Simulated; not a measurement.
Consider ZrSe$_{2}$ in the CdI2 type structure (space group P-3m1, No. 164; a = 3.660 Å, c = 5.841 Å; layered, stacked along the Cartesian z axis; relaxed with 0.1 eV smearing). Axes: x lies along a and z along c of the hexagonal cell.

Level of theory: PBEsol-D3(BJ), PAW, 420 eV (spin-orbit coupling left out), earlier PAW set.

Strains are applied to the cell and any free atomic positions relax.

One change was made to it. Results:

The energy rises by 2.7 meV/atom; the pressure (mean of the normal stresses, compression positive) remains 0.0 GPa.

Which change produced these results?
A) strain tensor (xx, yy, zz, yz, xz, xy) = (−0.29, −0.78, +1.65, −0.06, +0.47, +0.86) %
B) isotropic strain +4.22 %
C) uniaxial strain ε_yy = −4.71 %

A, strain tensor (xx, yy, zz, yz, xz, xy) = (−0.29, −0.78, +1.65, −0.06, +0.47, +0.86) %. For comparison, the energy relative to the base in the other runs: uniaxial strain ε_yy = −4.71 % gives +19 meV/atom; isotropic strain +4.22 % gives +45 meV/atom.

Stability against distortions was not tested. All final runs are without spin polarisation.
